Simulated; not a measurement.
Start from HgSe in the zinc blende structure (space group F-43m, No. 216; a = 6.260 Å).

The other end (x = 1) is CdSe in the zinc blende structure (space group F-43m, No. 216): 29.74 Å³/atom, gap 0.49 eV.

All numbers come from PBE (plane waves to 420 eV, PAW, no spin-orbit coupling).

Before the change:

The volume per atom is 30.66 Å³.

It is then changed as follows: Cd replaces 75.0 % of the Hg, ordered in a cell of 8 atoms (starting symmetry Cm) and fully relaxed.

Starting cell:

```xyz
8
Lattice="0.0000 -3.1062 -3.1062 -3.1062 -3.1062 6.2124 -6.2124 3.1062 -3.1062" Properties=species:S:1:pos:R:3 pbc="T T T"
Se    -4.6593    -1.5531     1.5531
Se    -7.7655    -1.5531    -1.5531
Se    -4.6593     1.5531    -1.5531
Se    -1.5531    -1.5531    -1.5531
Cd     0.0000     0.0000     0.0000
Hg    -6.2124    -3.1062     3.1062
Cd    -3.1062    -3.1062     0.0000
Cd    -6.2124     0.0000     0.0000
```

Task: What does the calculation give for the mean first-shell distances and volume per atom after the change?

Result: The mean first-shell distances comes out as Hg–Se 2.706 Å (end compound 2.711 Å), Cd–Se 2.684 Å (end compound 2.683 Å); the volume per atom falls by 0.70 Å³ (30.66 Å³ → 29.96 Å³).

Each cell is one ordered arrangement of few atoms, which overstates ordering effects compared with a random alloy. With Hg present, leaving out spin-orbit coupling can change the band edges. Whether these cells are dynamically stable was not tested. The final runs are not spin-polarised.

The program is a first-principles code.
